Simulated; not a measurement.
This concerns the formation energy of In2Pt (Fm-3m) from the elements. Reaction: Pt (fcc) + 2 In (I4/mmm) → In2Pt (Fm-3m). A negative value means that the right-hand side lies lower. The value is per atom of the solid.

In2Pt (Fm-3m), 3 atoms in the cell; this is a cell whose start was taken from, or built on, an entry of a structure database, and that this text hasn't matched to a measured one, k-point mesh 14×14×14 on the run's own vectors.
```
In2Pt
1.0
    0.00000     3.23874     3.23874
    3.23874     0.00000     3.23874
    3.23874     3.23874     0.00000
In Pt
2 1
Direct
  0.75000   0.75000   0.75000
  0.25000   0.25000   0.25000
  0.00000   0.00000   0.00000
```

Pt (fcc, Fm-3m), 1 atom in the cell, k-point mesh 26×26×26 on the run's own vectors. Conventional cell: a = 3.9720 Å, b = 3.9720 Å, c = 3.9720 Å, α = 90.00°, β = 90.00°, γ = 90.00°.

In (I4/mmm), 1 atom in the cell, k-point mesh 24×24×24 on the run's own vectors. Conventional cell: a = b = 3.4180 Å, c = 4.7125 Å, α = β = γ = 90.00°.

Computed with an electronic-structure code (plane waves, PAW), its PAW set soft_1, cutoff 420 eV. The structures are at rest with PBE. Neutral cells; Fermi-Dirac smearing of at most 0.10 eV in the solids, energies taken to zero width. A dispersion term (D3(BJ), or D4 for r2SCAN) was computed beside these levels and is taken off wherever the name lacks it. Space groups of crystals are read within 0.01 Å. No zero-point or thermal terms. The runs are scalar-relativistic, without spin-orbit coupling.

Give the value at the level PBE.

-0.47 eV/atom, for Pt (fcc) + 2 In (I4/mmm) → In2Pt (Fm-3m).

The program is a quantum-chemistry and plane-wave code.
